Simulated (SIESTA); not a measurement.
Input and output of a self-consistent single point for TaN (P6/mmm, 6 atoms in the cell) (SIESTA).

Method: GGA PBEsol with spin-orbit coupling, numerical atomic orbitals TZP, PseudoDojo PBEsol fully relativistic norm-conserving potentials (rewritten from UPF to PSML) run with SIESTA.

```xyz
6
Lattice="5.2768 0.0000 0.0000 -2.6384 4.5699 0.0000 0.0000 0.0000 2.9389" Properties=species:S:1:pos:R:3 pbc="T T T"
Ta     0.0000     0.0000     0.0000
Ta     2.6384     1.5233     1.4695
Ta     0.0000     3.0466     1.4695
N     -1.3192     2.2849     0.0000
N      2.6384     0.0000     0.0000
N      1.3192     2.2849     0.0000
```

Reference input (self-consistent single point, DFT, GGA PBEsol, numerical atomic orbitals TZP, PseudoDojo PBEsol standard norm-conserving potentials (rewritten from UPF to PSML)): XC.functional = GGA; XC.authors = PBEsol; potentials = PseudoDojo PBEsol standard; PAO.BasisSize = TZP; PAO.EnergyShift = 0.005 Ry; MeshCutoff = 300 Ry; kgrid.MonkhorstPack = 6 6 9; OccupationFunction = MP; OccupationMPOrder = 0; ElectronicTemperature = 0.1 eV; MaxSCFIterations = 150; SCF.Mixer.Method = Broyden. This run's input differs from it in these lines:

```diff
@@ -1,2 +1,2 @@
-# files in the folder: Ta.psml N.psml (PseudoDojo PBEsol standard)
+# files in the folder: Ta.psml N.psml (PseudoDojo PBEsol fully relativistic)
 SystemName  TaN
@@ -39,2 +39,11 @@
 ElectronicTemperature        0.1 eV
+Spin                         spin-orbit
+%block DM.InitSpin
+  1 0.00 0.00 0.00
+  2 0.00 0.00 0.00
+  3 0.00 0.00 0.00
+  4 0.00 0.00 0.00
+  5 0.00 0.00 0.00
+  6 0.00 0.00 0.00
+%endblock DM.InitSpin
```

Output (repeated stretches shortened):

```
        iscf     Eharris(eV)        E_KS(eV)     FreeEng(eV)     dDmax    Ef(eV) dHmax(eV)
   scf:    1    -6084.778526    -6149.655327    -6149.661868  0.932767 -2.583378 11.246191
     spin moment: {S} , |S| = {    0.00000   -0.00000    0.00000 }     0.00000
   scf:    2    -6167.656971    -6159.337316    -6159.341316  0.103162 -2.789047  7.187248
     spin moment: {S} , |S| = {   -0.00000   -0.00000   -0.00000 }     0.00000
   scf:    3    -6170.325502    -6167.496200    -6167.498811  0.205670 -3.252259  2.840959
     spin moment: {S} , |S| = {   -0.00000   -0.00000   -0.00000 }     0.00000
   [... lines left out ...]
     spin moment: {S} , |S| = {   -0.00000   -0.00000    0.00000 }     0.00000
   scf:   11    -6167.978474    -6167.978384    -6167.981942  0.000470 -3.408276  0.001088
     spin moment: {S} , |S| = {   -0.00000   -0.00000   -0.00000 }     0.00000
   scf:   12    -6167.978448    -6167.978384    -6167.981943  0.000323 -3.408504  0.000408
     spin moment: {S} , |S| = {   -0.00000   -0.00000    0.00000 }     0.00000
   scf:   13    -6167.978397    -6167.978384    -6167.981943  0.000065 -3.408547  0.000351
     spin moment: {S} , |S| = {   -0.00000   -0.00000   -0.00000 }     0.00000
SCF Convergence by DM+H criterion
max |DM_out - DM_in|         :     0.0000652712
max |H_out - H_in|      (eV) :     0.0003505862
SCF cycle converged after 13 iterations

Using DM_out to compute the final energy and forces

siesta: E_KS(eV) =            -6167.9784

siesta: E_KS - E_eggbox =     -6167.9784

siesta: Atomic forces (eV/Ang):
     1   -0.000000   -0.000000   -0.000000
     2   -0.000125    0.000070   -0.000000
     3    0.000125   -0.000070   -0.000000
     4    0.000000    0.000000    0.000000
     5    0.000000   -0.000000   -0.000000
     6   -0.000000    0.000000   -0.000000
   Tot    0.000000    0.000000   -0.000000
   Max    0.000125
   Res    0.000048    sqrt( Sum f_i^2 / 3N )
   Max    0.000125    constrained

   [... lines left out ...]
siesta: FreeEng =     -6167.981943
   [... lines left out ...]
siesta:     0.090347    0.000048   -0.000000
siesta:     0.000048    0.090402    0.000000
siesta:    -0.000000    0.000000    0.081326

siesta: Cell volume =         70.870255 Ang**3

siesta: Pressure (static):
siesta:                Solid            Molecule  Units
siesta:          -0.00095145         -0.00095143  Ry/Bohr**3
siesta:          -0.08735843         -0.08735638  eV/Ang**3
siesta:        -139.96363571       -139.96034524  kBar
```

The run converged in 13 iterations. Against the reference run the pressure goes from -9.91 to -14.00 GPa. The pseudopotentials, and the atomic orbitals generated from them, change along with the spin-orbit coupling, so this shift can't be read as the effect of the coupling alone.

The starting cell comes from a database of computed structures (which also holds hypothetical and non-ambient phases and stackings), without a prior relaxation at this level. Its lattice was rescaled by a random factor within 2.5 % of one. Values carry the incompleteness of an atom-centred basis. With a pressure of about -14 GPa the cell is away from its equilibrium volume at this level.

Cost on one core of a shared machine: roughly 7 min.
